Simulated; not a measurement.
Cell and atoms of amorphous Si$_{24}$O$_{48}$Ru: The frame is taken from the quench, at a set temperature of 300 K (mean kinetic temperature of the stretch 347 K), run with the CHGNet potential and a short-range wall. O atoms were pushed apart under 1.9 Å during the dynamics, to hinder bonds among them. The volume is set by the preparation, not predicted. It is a model cell: composition and starting density were chosen by hand, and all elements were melted together. The stretch lasted under a few ps.

```yaml
crystal:
  lattice:
    - [10.32040, 0.00000, 0.00000]
    - [0.00000, 10.32040, 0.00000]
    - [0.00000, 0.00000, 10.32040]
  atoms:
    - { symbol: Si, position: [0.12759, 0.23180, 0.11406] }
    - { symbol: Si, position: [0.69266, 0.67372, 0.48212] }
    - { symbol: Si, position: [0.50103, 0.50511, 0.00484] }
    - { symbol: Si, position: [0.06733, 0.53368, 0.28868] }
    - { symbol: Si, position: [0.65689, 0.14334, 0.33013] }
    - { symbol: Si, position: [0.96845, 0.53175, 0.83172] }
    - { symbol: Si, position: [0.40775, 0.99260, 0.00426] }
    - { symbol: Si, position: [0.69166, 0.57293, 0.20551] }
    - { symbol: Si, position: [0.38753, 0.36359, 0.62420] }
    - { symbol: Si, position: [0.97695, 0.03207, 0.75511] }
    - { symbol: Si, position: [0.82428, 0.77264, 0.71901] }
    - { symbol: Si, position: [0.50878, 0.24419, 0.86067] }
    - { symbol: Si, position: [0.18892, 0.72922, 0.44032] }
    - { symbol: Si, position: [0.11787, 0.95418, 0.00809] }
    - { symbol: Si, position: [0.88846, 0.33671, 0.73063] }
    - { symbol: Si, position: [0.36908, 0.12591, 0.27399] }
    - { symbol: Si, position: [0.65538, 0.25377, 0.60202] }
    - { symbol: Si, position: [0.86562, 0.35296, 0.22626] }
    - { symbol: Si, position: [0.41419, 0.66305, 0.60944] }
    - { symbol: Si, position: [0.54418, 0.76159, 0.84955] }
    - { symbol: Si, position: [0.19031, 0.47374, 0.01790] }
    - { symbol: Si, position: [0.74267, 0.85902, 0.27280] }
    - { symbol: Si, position: [0.02899, 0.80142, 0.22417] }
    - { symbol: Si, position: [0.09438, 0.96679, 0.53791] }
    - { symbol: O, position: [0.28201, 0.30989, 0.52499] }
    - { symbol: O, position: [0.53804, 0.35457, 0.55668] }
    - { symbol: O, position: [0.68124, 0.81157, 0.77988] }
    - { symbol: O, position: [0.51118, 0.18865, 0.28025] }
    - { symbol: O, position: [0.90449, 0.91487, 0.67449] }
    - { symbol: O, position: [0.11683, 0.03136, 0.67418] }
    - { symbol: O, position: [0.68904, 0.81621, 0.41749] }
    - { symbol: O, position: [0.62491, 0.19775, 0.75341] }
    - { symbol: O, position: [0.38592, 0.28807, 0.76509] }
    - { symbol: O, position: [0.68948, 0.00773, 0.25313] }
    - { symbol: O, position: [0.56772, 0.36888, 0.95418] }
    - { symbol: O, position: [0.16493, 0.80427, 0.30206] }
    - { symbol: O, position: [0.16742, 0.31923, 0.98335] }
    - { symbol: O, position: [0.14621, 0.57440, 0.41587] }
    - { symbol: O, position: [0.34037, 0.50790, 0.97581] }
    - { symbol: O, position: [0.16963, 0.49717, 0.17417] }
    - { symbol: O, position: [0.02127, 0.43334, 0.71351] }
    - { symbol: O, position: [0.84745, 0.42579, 0.85734] }
    - { symbol: O, position: [0.99425, 0.99418, 0.90697] }
    - { symbol: O, position: [0.78943, 0.46728, 0.14429] }
    - { symbol: O, position: [0.71291, 0.56206, 0.36826] }
    - { symbol: O, position: [0.11599, 0.07889, 0.10161] }
    - { symbol: O, position: [0.08936, 0.81069, 0.53494] }
    - { symbol: O, position: [0.92184, 0.67795, 0.80859] }
    - { symbol: O, position: [0.38425, 0.00174, 0.16853] }
    - { symbol: O, position: [0.07051, 0.03757, 0.41011] }
    - { symbol: O, position: [0.26504, 0.24558, 0.21038] }
    - { symbol: O, position: [0.80677, 0.68931, 0.58683] }
    - { symbol: O, position: [0.71354, 0.73070, 0.17341] }
    - { symbol: O, position: [0.42897, 0.74932, 0.73711] }
    - { symbol: O, position: [0.78245, 0.34290, 0.61548] }
    - { symbol: O, position: [0.53651, 0.53680, 0.15953] }
    - { symbol: O, position: [0.66548, 0.14660, 0.48739] }
    - { symbol: O, position: [0.92178, 0.18204, 0.75342] }
    - { symbol: O, position: [0.33209, 0.74187, 0.50487] }
    - { symbol: O, position: [0.07224, 0.81537, 0.07497] }
    - { symbol: O, position: [0.76461, 0.25000, 0.28465] }
    - { symbol: O, position: [0.97604, 0.65000, 0.23346] }
    - { symbol: O, position: [0.98408, 0.28355, 0.14405] }
    - { symbol: O, position: [0.49816, 0.86768, 0.95841] }
    - { symbol: O, position: [0.56129, 0.62538, 0.91775] }
    - { symbol: O, position: [0.35195, 0.51674, 0.63616] }
    - { symbol: O, position: [0.25747, 0.96377, 0.94386] }
    - { symbol: O, position: [0.90209, 0.88297, 0.26684] }
    - { symbol: O, position: [0.55541, 0.64825, 0.55272] }
    - { symbol: O, position: [0.08366, 0.54919, 0.93556] }
    - { symbol: O, position: [0.46184, 0.12238, 0.94182] }
    - { symbol: O, position: [0.97006, 0.41119, 0.33391] }
    - { symbol: Ru, position: [0.21993, 0.16459, 0.43940] }
```

Computed with PBE, scalar-relativistic without spin-orbit coupling (plane waves to 420 eV, PAW). Sampling: the zone centre alone; Fermi-Dirac width 0.01 eV; collinear spin, started from moments on atoms; no Hubbard U, moments started parallel, and no other order was tried (at the end a net moment of 2.0 μB).

### Question
What static pressure (without the ions' kinetic part) does the frame have on this sampling and cutoff?

### Answer
-6.4 kbar

### Question
List the forces that the calculation returns.

### Answer

```
atom     Fx     Fy     Fz
----  -----  -----  -----
Si1    2.03   0.88   0.19
Si2   -1.10  -0.86  -0.75
Si3   -1.29   0.41  -0.06
Si4   -1.27  -1.67  -0.14
Si5   -0.26   0.65  -1.01
Si6    0.49  -1.45  -0.21
Si7   -1.69  -2.07   1.24
Si8   -1.51   1.30   1.62
Si9    1.11   0.29  -0.64
Si10   0.48   1.19   1.67
Si11   0.71   0.25   0.04
Si12   0.84   1.85  -1.92
Si13  -0.26  -0.96  -0.10
Si14  -2.25   0.57  -0.71
Si15   1.65  -0.15   0.28
Si16  -2.24   0.33  -0.81
Si17  -2.24   0.74   0.74
Si18   1.98  -0.54   0.33
Si19  -0.24  -2.09   0.54
Si20  -0.73   1.37  -0.81
Si21   1.29  -1.05   0.23
Si22   0.82  -0.58   0.18
Si23  -1.09  -1.55  -0.26
Si24   2.30  -1.06  -0.23
O25    0.14   0.13   0.01
O26   -0.66  -0.74   1.23
O27    0.66  -0.45   0.31
O28    1.96   0.33   0.52
O29   -1.71  -0.96   0.82
O30   -0.86   0.72   2.24
O31    0.14   0.95  -1.43
O32   -0.44   0.36  -0.11
O33    0.78   0.28   0.51
O34   -0.34  -0.55   0.17
O35   -1.36  -1.31  -0.83
O36    0.95   0.14   0.54
O37    0.05  -0.60   0.93
O38    0.97   1.91   1.29
O39    0.93   0.21   0.75
O40    0.20   0.00  -0.54
O41   -0.59  -0.12  -0.81
O42   -0.62   0.30   0.80
O43    0.96  -0.81  -0.23
O44    0.32  -0.49  -0.06
O45   -0.36   0.47  -0.52
O46   -0.50  -0.97   0.60
O47    0.29  -0.78   0.42
O48   -1.37   1.98  -0.81
O49    0.50   0.18  -1.72
O50   -1.60   1.70  -2.58
O51   -0.82  -0.69  -1.09
O52    0.53  -0.50   0.53
O53   -0.15   0.71   0.40
O54    0.47   0.76   1.70
O55    0.84   0.20  -0.29
O56    1.54  -0.07  -0.66
O57    0.22  -0.95   0.36
O58   -0.08  -0.38  -0.29
O59   -1.43   0.37  -1.29
O60    0.66   1.94  -1.21
O61   -0.16   0.06  -0.23
O62    0.17   0.25   0.37
O63   -1.48  -0.24  -0.37
O64   -0.29   0.87   0.26
O65    0.38  -1.54   0.64
O66    0.51   1.64   0.40
O67    2.14  -0.57  -0.43
O68   -0.43   0.18   0.07
O69    1.80  -0.44  -0.66
O70   -0.32   0.88  -0.06
O71    0.39   0.27   0.53
O72   -0.18   1.59   0.01
Ru73  -0.26  -2.02   0.45
```
(forces in eV/Å)
